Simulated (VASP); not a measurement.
# LiH: energy against strain

LiH (rock salt, Fm-3m, 7.856 Å³/atom and stress up to 0.03 GPa in the relaxed cell, cube axes along x, y and z) under an equal strain ε along x and y, with z held. PBEsol in VASP (plane waves, PAW), 600 eV, 14×14×14 Γ-centred mesh, Gaussian smearing 0.05 eV; ions are relaxed, or left where forces stay under 0.02 eV/Å, within the symmetry of each cell. Against the start cell, which lies near the measured one, the relaxed cell differs by -7.5 % in volume; the values below rest on it.

Here s stands for strain and y for E less E0.

| strain (%) | E less E0 (meV/atom) |
|---|---|
| -3.00 | ? |
| -1.50 | 1.49 |
| -1.00 | 0.72 |
| -0.50 | 0.23 |
| 0.00 | 0.00 |
| 0.50 | 0.02 |
| 1.00 | 0.28 |
| 1.50 | 0.77 |

The 7 complete rows are fitted with a parabola, y against s. Least squares gives y = -0.001 - 0.2321·s + 0.5024·s². Residuals (row less fit): 0.012, -0.013, -0.011, 0.001, 0.011, 0.011, -0.011; standard error 0.014 (degrees of freedom: 4). The slope at zero strain is larger than the relaxed cell's stress allows. It comes mostly from Pulay stress: the computed stress leaves out that the plane-wave basis is set anew for each cell at the fixed cutoff, as it is for these energies. The minimum at a small positive strain thus suggests that the cell relaxed by its stress is slightly too small. Twice the quadratic coefficient over the volume, 2 × 0.5024 meV × 10⁴ × 0.1602 / 7.856 Å³, is the elastic constants 2(C11 + C12) = 205 ± 3 GPa (± standard error of the fit, which holds the terms cut off).

### Question
Estimate the missing y (s = -3.00); what did the run itself give?

### Answer
y = -0.001 - 0.2321 × (-3.0) + 0.5024 × (-3.0)² = 5.217 meV/atom. The calculation gives 5.55 meV/atom, 0.333 meV/atom above the prediction (6.0 % of the range of y in the table). The row lies outside the fitted rows, so this is an extrapolation. From the scatter of the fitted rows alone, a prediction at this place has a standard error of 0.055 meV/atom, so the miss is 6.1 times that.

A polynomial of degree 3 through the 12 other runs of the series gives 5.54 there, so most of the miss is curvature that the fit leaves out. Rows are the converged runs of the series near zero and its far end, less any whose ions stayed unrelaxed beside relaxed ones; series whose fitted rows scatter by over a few per cent of the range, as at a crossing or softening among them, aren't shown in this form. Most that stay on the fit to the last digits aren't either.
